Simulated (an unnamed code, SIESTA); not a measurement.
# One structure in several programs: ZrCu (P1, 2 atoms in the cell)

Self-consistent single point.

```
ZrCu
1.0
    3.25266     0.00000     0.00000
    0.00000     3.25266     0.00000
    0.00000     0.00000     3.25266
Zr Cu
1 1
Direct
  0.49599   0.49498   0.51382
  0.00401   0.00502   0.98618
```

Shared settings, as the unnamed code writes them: kpoints.mp_grid.grid = 7 7 7; magnetization.spin_orbit = true; scf.occupations.method = fermi_dirac; scf.occupations.width = 0.136 eV. Potentials and cutoffs stand in the table.

| code | model | pressure (GPa) | largest force (eV/Å) | cutoff |
|---|---|---|---|---|
| unnamed code | PBEsol with spin-orbit coupling, PAW files made with PBE | -2.39 | 0.313 | default |
| SIESTA | GGA PBEsol with spin-orbit coupling, numerical atomic orbitals DZP, PseudoDojo PBEsol fully relativistic norm-conserving potentials (rewritten from UPF to PSML) | – | 0.254 | grid 350 Ry |

A dash marks a value that a program does not give, or that is left out as unsure.

The spread over the programs that give each value: largest force within 0.059 eV/Å.

SIESTA uses small atom-centred bases, whose incompleteness enters pressures, forces and empty levels differently from a plane-wave cutoff.

The starting cell comes from a database of computed structures (which also holds hypothetical and non-ambient phases and stackings), without a prior relaxation at this level. Its atoms were displaced at random from the sites of space group no. 221.

Keys are those of the unnamed code.
